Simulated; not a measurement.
Consider KPH₂SO₃ (space group Cm, No. 8).

```
CELL_PARAMETERS angstrom
      3.25001    -3.13277     0.00000
      3.25001     3.13277     0.00000
     -1.98613     0.00000     5.59208
ATOMIC_POSITIONS crystal
  K  0.84090 0.84090 0.61269
  H  0.20474 0.83757 0.18921
  H  0.83757 0.20474 0.18921
  P  0.34613 0.34613 0.11169
  S  0.38430 0.38430 0.79459
  O  0.10393 0.10393 0.09875
  O  0.26089 0.65571 0.27293
  O  0.65571 0.26089 0.27293
```

Level of theory: plane-wave PAW DFT at the PBEsol level (unnamed code 420 eV), no SOC.

Before the change:

| Property | Result |
|---|---|
| Band gap | 4.58 eV |
| Largest site moment | 0.00 μB |
| Magnetic state | not spin-polarised |
| Smallest direct gap | 4.64 eV |

One thing is altered: Si takes the place of P on all its sites; the structure is relaxed again.

Problem. Estimate the effect on the band gap, largest site moment, gap character, magnetic state and smallest direct gap.

Solution. The band gap drops by 4.39 eV to 0.19 eV; the largest site moment goes from zero to 0.39 μB; the gap character amounts to indirect, k = (0.100, 0.100, -0.222) in the run's primitive reciprocal basis → k = (0.300, 0.300, 0) in the run's primitive reciprocal basis; the magnetic state goes from not spin-polarised to ferromagnetic; the smallest direct gap falls by 4.346 eV to 0.30 eV.

The magnetic state is the one reached from the starting moments; the real material's order can differ, and small cells can't hold many antiferromagnetic ones. Whether these cells are dynamically stable was not tested. As relaxed here, KSiH2SO3 is a hypothetical phase, not in the database extracts checked. The zero or small gap of KSiH2SO3 can change with the level of theory.
